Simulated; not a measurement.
Consider SnSe$_{2}$ in the CdI2 type structure (space group P-3m1, No. 164; a = 3.826 Å, c = 6.231 Å; layered, stacked along the Cartesian z axis).

The other end (x = 1) is SnO2 in the CdI2 type structure (space group P-3m1, No. 164; a hypothetical phase, not in the database extracts checked; layered, stacked along the Cartesian z axis): 13.16 Å³/atom, gap 2.52 eV; this end may not be an ambient phase.

Method: r2SCAN+rVV10, without spin-orbit coupling.

For the base:

| Property | Value |
|---|---|
| Band gap | 0.94 eV |
| Shortest interatomic distance | 2.713 Å |

It is then changed as follows: a fraction x = 0.333 of the Se sites is given to O, ordered in a cell of 9 atoms (starting symmetry C2/m) and fully relaxed.

Starting cell:

```xyz
9
Lattice="-3.6003 0.0000 0.0000 1.8001 -3.1179 -5.8636 0.0000 -6.2358 5.8636" Properties=species:S:1:pos:R:3 pbc="T T T"
Sn     0.0000     0.0000     0.0000
Sn     0.0000    -6.2358     0.0000
Sn    -1.8001    -3.1179     0.0000
Se    -1.8001    -7.2752     1.4831
Se     0.0000    -4.1572     1.4831
O      0.0000    -4.1572    -4.3804
O      0.0000    -2.0786    -1.4831
Se    -1.8001    -5.1965     4.3804
Se    -1.8001    -5.1965    -1.4831
```

### Question
What happens to the band gap?

### Answer
The band gap rises by 0.18 eV (0.94 eV → 1.12 eV).

### Question
What does the calculation give for the deviation of the volume from the linear after the change?

### Answer
The deviation of the volume from the linear (Vegard-type) interpolation is +6.4 %.

### Question
Estimate the effect on the gap character.

### Answer
The gap character (in this cell's own zone, which can be folded) amounts to indirect, A → V₂.

### Question
Predict the new shortest interatomic distance.

### Answer
The shortest interatomic distance falls by 0.658 Å, from 2.713 Å to 2.055 Å.

These are small ordered cells, not random alloys; other orderings at the same x differ. Whether these cells are dynamically stable was not tested. k-point labels follow each cell's own Brillouin zone.
